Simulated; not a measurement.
## Response to strain in Ir

Start from Ir in the fcc (Cu type) structure (space group Fm-3m, No. 225; a = 3.8713 Å; relaxed with 0.1 eV smearing). Axes: x, y, z lie along the cube axes.

Strains are applied to the cell and any free atomic positions relax; under biaxial strain the out-of-plane vector relaxes too.

Method: PBE/PAW, no spin-orbit coupling, earlier PAW set.

Notes on the quantities. energy relative to the base: free energy F.

```csv
variant,volume per atom,energy relative to the base
base,14.50 Å³,0 meV/atom
"biaxial strain −1.51 %, plane normal [001], relaxed out of plane",…,…
"biaxial strain −1.43 %, plane normal [001], relaxed out of plane",14.25 Å³,+12 meV/atom
isotropic strain +0.55 %,14.75 Å³,…
uniaxial strain ε_xx = +0.33 %,14.55 Å³,+0.3 meV/atom
tensor shear ε_yz = −0.94 %,14.50 Å³,+4.1 meV/atom
```

**Question.** What belongs in the blanks?

**Answer.** 
- biaxial strain −1.51 %, plane normal [001], relaxed out of plane, volume per atom: 14.24 Å³
- biaxial strain −1.51 %, plane normal [001], relaxed out of plane, energy relative to the base: +14 meV/atom
- isotropic strain +0.55 %, energy relative to the base: +4.2 meV/atom

No phonon test of stability was made. All final runs are without spin polarisation.
